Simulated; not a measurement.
Starting geometry of a relaxation of a model of amorphous Si24O51In2, as a machine-learned potential (CHGNet) left it. It is a model cell: composition and starting density were chosen by hand, and all elements were melted together.

```yaml
crystal:
  lattice:
    - [10.49814, 0.00000, 0.00000]
    - [0.00000, 10.49814, 0.00000]
    - [0.00000, 0.00000, 10.49814]
  atoms:
    - { symbol: Si, position: [0.93274, 0.75410, 0.21576] }
    - { symbol: Si, position: [0.26373, 0.90649, 0.54659] }
    - { symbol: Si, position: [0.49822, 0.59492, 0.23813] }
    - { symbol: Si, position: [0.03459, 0.78605, 0.96185] }
    - { symbol: Si, position: [0.99607, 0.81547, 0.47615] }
    - { symbol: Si, position: [0.71234, 0.20388, 0.02779] }
    - { symbol: Si, position: [0.56491, 0.68345, 0.96485] }
    - { symbol: Si, position: [0.40485, 0.98360, 0.29281] }
    - { symbol: Si, position: [0.17770, 0.23068, 0.18864] }
    - { symbol: Si, position: [0.78327, 0.90171, 0.02614] }
    - { symbol: Si, position: [0.05388, 0.27957, 0.46285] }
    - { symbol: Si, position: [0.34362, 0.09622, 0.78056] }
    - { symbol: Si, position: [0.78237, 0.24791, 0.37922] }
    - { symbol: Si, position: [0.23452, 0.99250, 0.04878] }
    - { symbol: Si, position: [0.77819, 0.52433, 0.32730] }
    - { symbol: Si, position: [0.45890, 0.32749, 0.12543] }
    - { symbol: Si, position: [0.60917, 0.04828, 0.36462] }
    - { symbol: Si, position: [0.70609, 0.87208, 0.55934] }
    - { symbol: Si, position: [0.14076, 0.29138, 0.75038] }
    - { symbol: Si, position: [0.93946, 0.53691, 0.54884] }
    - { symbol: Si, position: [0.46101, 0.69622, 0.49200] }
    - { symbol: Si, position: [0.98537, 0.31461, 0.99200] }
    - { symbol: Si, position: [0.57508, 0.40795, 0.88601] }
    - { symbol: Si, position: [0.01715, 0.53014, 0.81876] }
    - { symbol: O, position: [0.02370, 0.43291, 0.47109] }
    - { symbol: O, position: [0.46892, 0.12137, 0.34625] }
    - { symbol: O, position: [0.82171, 0.85562, 0.17083] }
    - { symbol: O, position: [0.67935, 0.27990, 0.48794] }
    - { symbol: O, position: [0.49554, 0.66638, 0.10206] }
    - { symbol: O, position: [0.59368, 0.24227, 0.12660] }
    - { symbol: O, position: [0.34530, 0.95760, 0.15293] }
    - { symbol: O, position: [0.15082, 0.24878, 0.34296] }
    - { symbol: O, position: [0.64394, 0.58382, 0.29060] }
    - { symbol: O, position: [0.32888, 0.24872, 0.15693] }
    - { symbol: O, position: [0.02158, 0.82308, 0.32231] }
    - { symbol: O, position: [0.67193, 0.80342, 0.97687] }
    - { symbol: O, position: [0.09787, 0.24256, 0.60740] }
    - { symbol: O, position: [0.55093, 0.91919, 0.29078] }
    - { symbol: O, position: [0.28467, 0.23863, 0.76415] }
    - { symbol: O, position: [0.14051, 0.08902, 0.13022] }
    - { symbol: O, position: [0.14055, 0.44782, 0.76707] }
    - { symbol: O, position: [0.79110, 0.53202, 0.48797] }
    - { symbol: O, position: [0.64857, 0.00855, 0.50903] }
    - { symbol: O, position: [0.16105, 0.86964, 0.99017] }
    - { symbol: O, position: [0.72229, 0.87363, 0.71171] }
    - { symbol: O, position: [0.63578, 0.54944, 0.92616] }
    - { symbol: O, position: [0.91202, 0.88206, 0.93899] }
    - { symbol: O, position: [0.80019, 0.37623, 0.28825] }
    - { symbol: O, position: [0.95390, 0.45980, 0.94223] }
    - { symbol: O, position: [0.46402, 0.55056, 0.53616] }
    - { symbol: O, position: [0.49749, 0.08867, 0.78165] }
    - { symbol: O, position: [0.01288, 0.70717, 0.09327] }
    - { symbol: O, position: [0.04474, 0.23933, 0.86552] }
    - { symbol: O, position: [0.01077, 0.66944, 0.52531] }
    - { symbol: O, position: [0.05106, 0.67940, 0.84900] }
    - { symbol: O, position: [0.52729, 0.40531, 0.74372] }
    - { symbol: O, position: [0.34816, 0.77641, 0.56640] }
    - { symbol: O, position: [0.91410, 0.51878, 0.70037] }
    - { symbol: O, position: [0.29783, 0.05326, 0.92327] }
    - { symbol: O, position: [0.10822, 0.89229, 0.54945] }
    - { symbol: O, position: [0.42176, 0.68503, 0.33850] }
    - { symbol: O, position: [0.72964, 0.12318, 0.30104] }
    - { symbol: O, position: [0.84918, 0.85809, 0.49814] }
    - { symbol: O, position: [0.29933, 0.95098, 0.40121] }
    - { symbol: O, position: [0.45415, 0.44585, 0.22718] }
    - { symbol: O, position: [0.29322, 0.00431, 0.66317] }
    - { symbol: O, position: [0.09054, 0.33014, 0.10664] }
    - { symbol: O, position: [0.46721, 0.74429, 0.86121] }
    - { symbol: O, position: [0.45278, 0.38482, 0.98167] }
    - { symbol: O, position: [0.67899, 0.29049, 0.90281] }
    - { symbol: O, position: [0.88512, 0.61905, 0.27427] }
    - { symbol: O, position: [0.92139, 0.20537, 0.43339] }
    - { symbol: O, position: [0.60263, 0.76145, 0.51626] }
    - { symbol: O, position: [0.72168, 0.04579, 0.01397] }
    - { symbol: O, position: [0.86156, 0.24454, 0.05507] }
    - { symbol: In, position: [0.60725, 0.43163, 0.57583] }
    - { symbol: In, position: [0.55780, 0.90765, 0.80490] }
```

Computed with PBE, scalar-relativistic without spin-orbit coupling (plane waves to 420 eV, PAW). Sampling: the zone centre alone; Fermi-Dirac width 0.02 eV; no spin polarisation. The cell may change its volume and shape.

Neighbours within Si-Si 2.60 Å, Si-O 1.90 Å, Si-In 2.78 Å, O-O 1.58 Å, O-In 2.50 Å, In-In 3.12 Å count as bonded. Two cations that share two anions don't count as bonded, nor two that share one unless they lie closer than Si-Si 2.38 Å, Si-In 2.71 Å, In-In 3.04 Å.

Problem. What does the relaxation do?

Solution. The energy falls by 12 meV/atom in 19 steps, and the largest force component goes from 0.37 to 0.029 eV/Å. The run converged. The volume changes by +0.5 %, to 1162.7 Å³ (the energy change holds a step of up to some meV/atom where a fresh plane-wave basis is taken at the new cell). Stress components of up to 0.0 GPa stay. Mean coordination at one set of cut-offs (metal atoms count anions alone where O, N, F or Cl are present): Si 4.00 to 4.00, O 2.04 to 2.00, In 4.00 to 3.00.

Problem. Which 12 atoms move most, and how (Å, apart from the cell's own change and a common shift)?

Solution. 
```
atom     dx     dy     dz
----  -----  -----  -----
O29    0.75  -0.20   0.27
O33   -0.19  -0.57   0.50
O68    0.15  -0.03   0.51
O71   -0.47   0.16  -0.08
O44    0.16  -0.26   0.36
O36    0.40  -0.22  -0.08
O59   -0.36  -0.16  -0.09
O50   -0.16   0.23   0.26
In77   0.00  -0.06   0.37
Si7    0.32  -0.14   0.13
O56    0.08  -0.29  -0.15
In76  -0.26   0.10  -0.17
```
